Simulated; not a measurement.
Starting structure for Cl on the unreconstructed (0001) surface of Ti2AlC (top plane Al), one in a 1x1 cell, started at the site 'hollow Al-Al-Al over Ti at depth 2.2 Å'.

```xyz
10
Lattice="3.0660 0.0000 0.0000 -1.5330 2.6552 0.0000 0.0000 0.0000 33.0000" Properties=species:S:1:pos:R:3 pbc="T T T"
Al     0.0000     1.7702     9.6722
Ti     1.5330     0.8851    11.9086
C      0.0000     0.0000    13.0707
Ti     0.0000     1.7702    14.2091
Al     1.5330     0.8851    16.5000
Ti     0.0000     1.7702    18.7909
C      0.0000     0.0000    19.9293
Ti     1.5330     0.8851    21.0914
Al     0.0000     1.7702    23.3278
Cl     1.5330     0.8851    24.7878
```

These are PBE (plane waves to 420 eV, PAW) values and carry that method's errors.

Set-up: 10 atoms, 13.7 Å thick at the start under the adsorbate; mesh 10x10x1; 0.1 eV smearing; dipole correction on; 4 atoms held, the rest relaxed; held to the start's symmetry, so lower structures may exist; no spin, no spin-orbit, no U, no dispersion correction.

Q: Give the relaxed structure and the energy gained.

A: the energy falls by 0.41 eV. Largest moves (Å, atoms counted from 1):

```
atom    Δx    Δy     Δz
----  ----  ----  -----
Cl10  0.00  0.00   0.25
Al9   0.00  0.00  -0.03
Ti8   0.00  0.00  -0.03
```

Path of the relaxation:

| step | E − E_final (eV) | largest force component (eV/Å) |
|---|---|---|
| 1 | 0.409 | 3.098 |
| 2 | 0.062 | 1.235 |
| 3 | 0.012 | 0.475 |
| 4 | 0.000 | 0.082 |
| 5 | 0.000 | 0.008 |
